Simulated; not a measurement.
A self-consistent single point of Ca₂H₃Br (P1, 6 atoms in the cell) with the unnamed code.

Computed with PBEsol with spin-orbit coupling, PAW files made with PBE (plane waves; the unnamed code).

```xyz
6
Lattice="3.9029 0.0000 0.0000 -1.9515 3.3800 0.0000 0.0000 0.0000 6.8535" Properties=species:S:1:pos:R:3 pbc="T T T"
Ca     1.9801     1.1440     1.2659
Ca     0.0172     2.2673     5.5847
H      1.9177     1.1015     5.8329
H     -0.0211     2.2517     1.0281
H      0.0008    -0.0032    -0.0156
Br     0.0083    -0.0013     3.4379
```

Reference input (self-consistent single point, DFT, PBEsol, plane waves, PAW files made with PBE): basis.ecutwfc = 420 eV; kpoints.mp_grid.grid = 6 6 3; hamiltonian.xc = pbesol; hamiltonian.pseudopotentials = {kind: paw} (the program's default PAW files); scf.occupations.method = fermi_dirac; scf.occupations.width = 0.01 eV. This run's input differs from it in these lines:

Unnamed-code input:
```diff
@@ -18,3 +18,6 @@
   xc: pbesol
-  pseudopotentials: { paw: { folder: ./paw }, kind: paw }
+  pseudopotentials: { paw: { folder: ./paw }, kind: paw_fr }
+magnetization:
+  noncollinear: true
+  spin_orbit: true
 scf:
```

The program printed (abridged):

```
SCF iter   1: F=—  HF=-6384.447102 eV  |F-HF|=—  |Δ(HF+E_count)|=         —  Δρ=1.04e-1  dr2=4.64e1  dr2_m=0.00e0 (ungated)  ethr=3.10e-3  |M|=0.00e0 ∫|m|=0.00e0 μB  |m|>n=0.0e0 m-floor=0.0e0 τ_xc=0.0e0  β_m=0.30  ⟨swp⟩=12.4  Hψ=15133  notcnv=0  defer=39
all-band conjugate gradients solve this SCF's bands
preconditioner: auto → Resta (q_TF=auto, 2.270 Å⁻¹)
   [... lines left out ...]
SCF iter  10: F=—  HF=-6377.174025 eV  |F-HF|=—  |Δ(HF+E_count)|=   5.30e-5  Δρ=1.04e-5  dr2=1.32e-7  dr2_m=0.00e0 (ungated)  ethr=2.06e-7  |M|=0.00e0 ∫|m|=0.00e0 μB  |m|>n=0.0e0 m-floor=0.0e0 τ_xc=0.0e0  β_m=0.99  ⟨swp⟩=2.6  Hψ=3376  notcnv=0  defer=297
SCF iter  11: F=-6377.174025 eV  HF=-6377.174025 eV  |F-HF|=4.46e-9  |Δ(HF+E_count)|=   1.23e-7  Δρ=2.61e-6  dr2=8.93e-9  dr2_m=0.00e0 (ungated)  ethr=3.33e-10  |M|=0.00e0 ∫|m|=0.00e0 μB  |m|>n=0.0e0 m-floor=0.0e0 τ_xc=0.0e0  ⟨swp⟩=15.1  Hψ=14638  notcnv=0
SCF 1 converged in 11 iterations: F = -6377.174025 eV  dr2 = 8.93e-9
Magnetization: |M| = 0.0000 μB,  M = (+0.0000, +0.0000, +0.0000) μB
Absolute magnetization: 0.0000 μB (∫|m|)
  site 0: m = (+0.0000, +0.0000, +0.0000) μB, |m| = 0.0000 μB  (R = 0.91 Å)
  site 1: m = (+0.0000, +0.0000, +0.0000) μB, |m| = 0.0000 μB  (R = 0.92 Å)
  site 2: m = (+0.0000, +0.0000, +0.0000) μB, |m| = 0.0000 μB  (R = 0.92 Å)
  site 3: m = (+0.0000, +0.0000, +0.0000) μB, |m| = 0.0000 μB  (R = 0.91 Å)
  site 4: m = (+0.0000, +0.0000, +0.0000) μB, |m| = 0.0000 μB  (R = 1.00 Å)
  site 5: m = (+0.0000, +0.0000, +0.0000) μB, |m| = 0.0000 μB  (R = 1.28 Å)
Free energy (F): -6377.174025 eV
Internal energy: -6377.174025 eV  (E = F + TS)
E sigma→0 (E₀):  -6377.174025 eV
Fermi energy:    8.037635 eV
--- Forces (eV/Å), atoms counted from 1 ---
   [... lines left out ...]
  atom   6  Br    -0.00006005     0.01112686    -0.04131770
--- Stress (GPa, compression-positive) ---
       -1.721826       0.093661      -0.047545
        0.093661      -1.766139      -0.033436
       -0.047545      -0.033436      -1.847446
  P = ⅓ Tr σ = -1.7785 GPa (-17.785 kbar)
  The stress holds the Pulay correction. Without it, at fixed plane waves, as pw.x and ABINIT print it: P = -1.8222 GPa
```

The run converged in 11 iterations. Against the reference run the pressure stays at -1.78 GPa, the largest force stays at 0.188 eV/Å and the gap on the mesh stays at 1.624 eV.

The starting cell comes from a database of computed structures (which also holds hypothetical and non-ambient phases and stackings), without a prior relaxation at this level. Its atoms were displaced at random from the sites of space group no. 164. The unnamed code's pressure includes its estimate of the finite-basis (Pulay) stress.

Cost on one core of a shared machine: roughly 40 s.
